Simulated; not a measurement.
Take BaZrO3 in the cubic perovskite structure (space group Pm-3m, No. 221) as the base.

```
BaZrO3
1.0
    4.22716     0.00000     0.00000
    0.00000     4.22716     0.00000
    0.00000     0.00000     4.22716
Ba Zr O
1 1 3
Direct
  0.00000   0.00000   0.00000
  0.50000   0.50000   0.50000
  0.50000   0.00000   0.50000
  0.00000   0.50000   0.50000
  0.50000   0.50000   0.00000
```

Cartesian axes are those of the cell as printed.

Calculations: plane-wave PAW DFT at the PBE level (unnamed code 420 eV), scalar-relativistic without spin-orbit coupling.

Strains are applied to the cell and any free atomic positions relax; under biaxial strain the out-of-plane vector relaxes too.

One change was made to it. Results:

The band gap decreases by 0.15 eV, from 3.18 eV to 3.03 eV; the shortest interatomic distance shrinks by 0.0194 Å to 2.094 Å; the energy increases by 9.4 meV/atom.

Question: What was done to the base?
A) biaxial strain +0.60 %, plane normal [001], relaxed out of plane
B) biaxial strain +2.40 %, plane normal [001], relaxed out of plane
C) biaxial strain +1.80 %, plane normal [001], relaxed out of plane
D) biaxial strain +1.20 %, plane normal [001], relaxed out of plane

Answer: C, biaxial strain +1.80 %, plane normal [001], relaxed out of plane. For comparison, the band gap in the other runs: biaxial strain +0.60 %, plane normal [001], relaxed out of plane gives 3.13 eV; biaxial strain +2.40 %, plane normal [001], relaxed out of plane gives 2.98 eV; biaxial strain +1.20 %, plane normal [001], relaxed out of plane gives 3.08 eV.

No phonon test of stability was made.
